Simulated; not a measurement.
```yaml
crystal:
  lattice:
    - [3.83273, 3.83271, 3.83271]
    - [3.83273, -3.83305, 3.83305]
    - [3.83273, -3.83271, -3.83271]
  atoms:
    - { symbol: Ir, position: [0.00015, 0.74993, 0.74992] }
    - { symbol: Ir, position: [0.25020, 0.00000, 0.74980] }
    - { symbol: Ir, position: [0.00094, 0.50000, 0.50006] }
    - { symbol: Ir, position: [0.49983, 0.24930, 0.75087] }
    - { symbol: Ir, position: [0.24913, 0.75070, 0.50017] }
    - { symbol: Rh, position: [0.75053, 0.50000, 0.75107] }
    - { symbol: Ir, position: [0.00009, 0.24952, 0.25039] }
    - { symbol: Ir, position: [0.49977, 0.00000, 0.50023] }
    - { symbol: Rh, position: [0.24893, 0.50000, 0.24947] }
    - { symbol: Rh, position: [0.75119, 0.24847, 0.50035] }
    - { symbol: Rh, position: [0.49965, 0.75153, 0.24881] }
    - { symbol: Ir, position: [0.99977, 0.00000, 0.00023] }
    - { symbol: Ir, position: [0.25008, 0.25007, 0.99985] }
    - { symbol: Ir, position: [0.75020, 0.00000, 0.24980] }
    - { symbol: Ir, position: [0.49994, 0.50000, 0.99906] }
    - { symbol: Ir, position: [0.74961, 0.75048, 0.99991] }
```

All values below come from r2SCAN (plane waves to 500 eV, PAW). Spin–orbit coupling is left out. Its k-point mesh 6×6×6, Fermi–Dirac width 0.05 eV.

Task: From the relaxed cell above, work out the composition and order of this alloy, and its volume and bond lengths.

Result: A 16-atom cell of (Rh,Ir) started in the face-centred cubic structure, site fractions Rh 0.250, Ir 0.750, short-range order -0.06 among the nearest mixed sites of the first mixed sublattice (0 is random, a negative value favours unlike neighbours), space group Fmm2 at the end, a special quasirandom arrangement, which imitates a disordered alloy in a small periodic cell.
* **volume per atom**: 14.08 Å³
* **Ir–Ir bonds (within 1.22 times the sum of covalent radii)**: 2.709 Å on average, from 2.703 to 2.718 (53)
* **Ir–Rh bonds (within 1.22 times the sum of covalent radii)**: 2.710 Å on average, from 2.702 to 2.720 (38)
* **Rh–Rh bonds (within 1.22 times the sum of covalent radii)**: 2.723 Å on average, from 2.722 to 2.727 (5)
